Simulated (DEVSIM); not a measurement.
Structure: TiN/Ta2O5/p-GaAs capacitor, at 300 K.

Layer 1 from the left is Ta2O5, thickness (nm) 12.0. Layer 2 from the left is GaAs, thickness (nm) 2200, Na (cm⁻³) 8.8e16.

Metal gate on the left, work function 4.7 eV. Fixed charge at the semiconductor interface -1.4e10 cm⁻² (in units of +e); interface traps 8.5e11 cm⁻² eV⁻¹, uniform in energy, neutral level at 0.5 of the gap above the valence band.

The device is made up for the run: typed textbook-type constants, with dimensions and the other settings drawn at random. Values at 300 K.

Ta2O5: gap (eV) 4.4, affinity (eV) 3.3, permittivity 24. GaAs: gap (eV) 1.424, affinity (eV) 4.07, permittivity 12.9, Nc (cm⁻³) 4.7e17, Nv (cm⁻³) 9e18.

Model (solved in DEVSIM): 1D Poisson equation in equilibrium, Boltzmann statistics, complete ionisation; no quantum confinement or tunnelling. Metal contacts follow the ideal Schottky-Mott rule: no Fermi-level pinning, no interface dipoles.

### Question
What does the simulation give for the threshold voltage (band bending 2φF), the flat-band voltage, the minimum of the low-frequency capacitance?

### Answer
threshold voltage (band bending 2φF) 0.75 V; flat-band voltage -0.72 V; minimum of the low-frequency capacitance 0.197 μF/cm².
